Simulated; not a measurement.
The cell is built on a prototype and need not be the phase stable at ambient conditions.

By PBEsol, the system below comes out a metal.

The ballistic (Sharvin) conductance counts the channels at the Fermi level: G/A = (e²/h) × channels of both spins per area.

Given:

```yaml
crystal:
  lattice:
    - [2.74595, 0.00000, 0.00000]
    - [-1.37297, 2.37806, 0.00000]
    - [0.00000, 0.00000, 4.14642]
  atoms:
    - { symbol: N, position: [0.00000, 0.00000, 0.00000] }
    - { symbol: Co, position: [0.33333, 0.66667, 0.24782] }
    - { symbol: Co, position: [0.66667, 0.33333, 0.75218] }
```

Space group of this cell: P-3m1, anti-CdI2 type. The cell was relaxed by PBE-D3(BJ); by PBEsol its mean pressure is -4.8 GPa.

Signs of the converged moments (0: under 0.4 μB), in the order of the atoms: 0 0 0.

The current flows along the normal of the first two printed cell vectors. No spin-orbit coupling; the value is a mean over 0.1 eV about the Fermi level. The run is spin-polarised; it was started ferromagnetic, but the moments vanished and it ended non-magnetic. Other magnetic orders were not tried.

**Question.** Estimate the ballistic conductance per area that the program with PBEsol returns for this system.

**Answer.** 1.0 × 10¹⁵ S/m² for both spins.
